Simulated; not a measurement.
A structure of (Ga,Rh)2O3 alloy cell Ga4Rh2O9 (corundum start) off equilibrium:

```xyz
30
Lattice="5.1103 0.0000 0.0000 -2.5551 4.4256 0.0000 0.0000 0.0000 13.7054" Properties=species:S:1:pos:R:3 pbc="T T T"
Ga     2.5551     4.4256    11.6948
Ga     2.5551     1.4752     2.5893
Rh     0.0000     2.9504     7.0309
Rh     2.5551     4.4256     4.7525
Ga     2.5551     1.4752     9.5556
Ga     0.0000     2.9504     0.3680
Ga     2.5551     4.4256     1.8986
Rh     2.5551     1.4752     6.6878
Rh     0.0000     2.9504    11.2538
Ga     2.5551     4.4256     8.8112
Ga     2.5551     1.4752    13.3734
Ga     0.0000     2.9504     4.1902
O     -1.5421     2.9316     5.6754
O      3.5841     0.0319    10.2886
O      1.0047     1.4760     1.1384
O      0.7548     4.2953     5.6754
O      0.7907     1.3057    10.2886
O      3.3310     2.8176     1.1384
O      4.1115     1.4553     8.0479
O      1.5864     2.9618    12.6105
O     -0.9679     4.4205     3.3640
O      1.7942     2.8330     8.0479
O     -0.8030     4.3186    12.6105
O      4.3210     1.3772     3.3640
O      1.7597     0.1373     8.0479
O     -0.7833     1.5709    12.6105
O      1.7571     3.0535     3.3640
O      0.7873     1.6243     5.6754
O      3.2906     3.0880    10.2886
O      3.3297     0.1321     1.1384
```

The numbers are results of PBE (plane waves to 420 eV, PAW), not measurements. Spin–orbit coupling is left out. Its k-point mesh 5×5×2, Fermi–Dirac width 0.01 eV.

**Question.** What forces act on the atoms (eV/Å, in the order given), and what is the pressure?

**Answer.** 
```
atom      Fx      Fy      Fz
----  ------  ------  ------
Ga1    0.000   0.000  -0.466
Ga2    0.000   0.000  -0.024
Rh3    0.000   0.000  -0.377
Rh4    0.000   0.000   0.340
Ga5    0.000   0.000  -0.749
Ga6    0.000   0.000  -0.206
Ga7    0.000   0.000   0.424
Rh8    0.000   0.000   0.318
Rh9    0.000   0.000   0.330
Ga10   0.000   0.000  -0.021
Ga11   0.000   0.000   0.273
Ga12   0.000   0.000   0.639
O13    0.173  -0.094  -0.144
O14    0.024  -0.371   0.355
O15    0.097   0.024  -0.112
O16   -0.168  -0.103  -0.144
O17   -0.334   0.164   0.355
O18   -0.028  -0.096  -0.112
O19   -0.326   0.264  -0.012
O20   -0.225   0.139  -0.134
O21   -0.216  -0.024  -0.113
O22   -0.066  -0.415  -0.012
O23   -0.008  -0.264  -0.134
O24    0.129  -0.175  -0.113
O25    0.392   0.150  -0.012
O26    0.233   0.125  -0.134
O27    0.087   0.199  -0.113
O28   -0.005   0.197  -0.144
O29    0.309   0.207   0.355
O30   -0.070   0.072  -0.112
```

Pressure: 0.42 GPa.
